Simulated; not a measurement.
rock salt PbTe, (001) cell, on its own PBE lattice.

```yaml
crystal:
  lattice:
    - [4.64529, 0.00000, 0.00000]
    - [0.00000, 4.64529, 0.00000]
    - [0.00000, 0.00000, 6.56870]
  atoms:
    - { symbol: Pb, position: [0.00000, 0.00000, 0.00000] }
    - { symbol: Te, position: [0.50000, 0.50000, 0.00000] }
    - { symbol: Pb, position: [0.50000, 0.50000, 0.50000] }
    - { symbol: Te, position: [0.00000, 0.00000, 0.50000] }
```

Values marked by level come from PBE (plane waves to 420 eV, PAW); r2SCAN (plane waves to 500 eV, PAW); PBE with spin-orbit coupling (plane waves to 420 eV, PAW); HSE06 (plane waves to 420 eV, PAW); HSE06 with spin-orbit coupling (plane waves to 420 eV, PAW). Geometries and values that name no level are of the first. Values not marked SOC have no spin–orbit coupling. Its k-point mesh 7×7×5, Fermi–Dirac width 0.01 eV. HSE06 ran on meshes of its own (4×4×3); its edges and gaps are taken over the mesh and over extra points off it, mostly where PBE has its edges.

All levels ran on one geometry.

| level | mesh | gap (eV) | valence edge over the mean potential (eV) | conduction edge (eV) |
|---|---|---|---|---|
| PBE | 7×7×5 | 0.83 | 1.68 | 2.51 |
| r2SCAN | 7×7×5 | 1.12 | 1.55 | 2.67 |
| HSE06 | 4×4×3 | (withheld) | (withheld) | (withheld) |
| PBE+SOC | 7×7×5 | under 0.05 | – | – |
| HSE06+SOC | 4×4×3 | (withheld) | (withheld) | (withheld) |

Fill in the missing entries.


- HSE06, gap (eV): 1.23
- HSE06, valence edge over the mean potential (eV): 1.40
- HSE06, conduction edge (eV): 2.63
- HSE06+SOC, gap (eV): 0.28
- HSE06+SOC, valence edge over the mean potential (eV): 1.51
- HSE06+SOC, conduction edge (eV): 1.78
